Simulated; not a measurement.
Functionals compared on the (100) surface of fcc Ca in its 1x1 cell, outermost plane spacing 2.77 Å in the ideal cut, in the program (plane waves, PAW). The structure was relaxed with PBE; the other rows are single points on it, each with its references at the same level. Cutoff 420 eV (500 eV for r2SCAN).

Model: 5-atom slab, 11.1 Å thick at the start, 10x10x1 mesh, Fermi-Dirac 0.1 eV, dipole correction, all atoms relaxed; start symmetry kept, larger cells not searched; no spin, no spin-orbit, no U. These notes are the PBE run's.

```
functional  surface energy (J/m²)  work function of the top face (eV)          rough cost of the single point
----------  ---------------------  ----------------------------------  --------------------------------------
PBE                          0.46                                2.77                                       –
LDA                          0.51                                2.89            very roughly 23 core-seconds
PBEsol                       0.50                                2.81            very roughly 23 core-seconds
RPBE                         0.41                                2.69  about 30 core-seconds (a rough figure)
r2SCAN                        [?]                                 [?]          around 50 core-seconds (rough)
```

Q: Some entries are withheld; supply them.

A: 
- r2SCAN, surface energy (J/m²): 0.49
- r2SCAN, work function of the top face (eV): 2.78

The program is a code for electronic structure.
